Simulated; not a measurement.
## Migration barriers: interstitial H in theta Al2O3, charge state +1

Defect migration in theta Al2O3: interstitial H, charge state +1. Calculation: PBE, PAW (plane waves to 420 eV).

Settings: 120 host sites, the relaxed PBE lattice, the Γ point alone, smearing 0.01 eV, spin-restricted, no image-charge correction. No zero-point or tunnelling terms. The host's phase is taken as given; its stability against other phases was not computed. The charge state is imposed; whether it is stable for some Fermi level was not computed. Sites that were not tried may lie lower.

Barriers: single points on a 2×2×2 k-point mesh shifted by half a step at the bands' geometries.

```csv
Route,Start site over the lowest site run (eV),Hop (Å),Forward barrier (eV),Backward barrier (eV),Neighbours at the start,Neighbours at the saddle,Saddle order,"Forward, on the band's own sampling (eV)"
"several atoms move together, H the farthest",0.00,2.52,1.62,1.43,"O at 1.11, O at 1.32 Å","Al at 1.93, Al at 2.04; O at 0.98, O at 1.99, O at 2.10 Å",inconclusive,1.62
```

Paths come from climbing-image nudged elastic band runs.   A further band (one H atom jumps by itself, 1.64 Å) gave 0.27 eV forward on its own sampling, 0.29 eV above the lowest site run, but its whole barrier lies in one image, so it is not taken as a result.

The whole set of runs took around 2.9 core-hours (rough).
